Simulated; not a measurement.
Ag2O, response to strain

Base system: Ag₂O (space group Pn-3m, No. 224; a = 4.8124 Å). Axes: x, y, z lie along the cube axes.

Strains are applied to the cell and any free atomic positions relax; under biaxial strain the out-of-plane vector relaxes too.

Level of theory: plane-wave PAW DFT at the PBE level (unnamed code 420 eV), without spin-orbit coupling.

Notes on the quantities. pressure: mean of the normal stresses, compression positive.

```tsv
change	space group	pressure	volume per atom
base	Pn-3m (No. 224)	0.0 GPa	18.58 Å³
biaxial strain −0.79 %, plane normal [001], relaxed out of plane	P4_2/nnm (No. 134)	0.1 GPa	___
isotropic strain −1.20 %	Pn-3m (No. 224)	___	17.91 Å³
uniaxial strain ε_xx = −4.81 %	P4_2/nnm (No. 134)	___	17.68 Å³
```

Question: Some entries are withheld; estimate them.

Answer: 
- biaxial strain −0.79 %, plane normal [001], relaxed out of plane, volume per atom: 18.55 Å³
- isotropic strain −1.20 %, pressure: 2.8 GPa
- uniaxial strain ε_xx = −4.81 %, pressure: 3.8 GPa

A case with no gap was solved on a k-mesh chosen for an insulator, which is coarse for it. Whether these cells are dynamically stable was not tested. Ag₂O is a closed-shell (d¹⁰) semiconductor, whose gap PBE underestimates. All final runs are without spin polarisation.
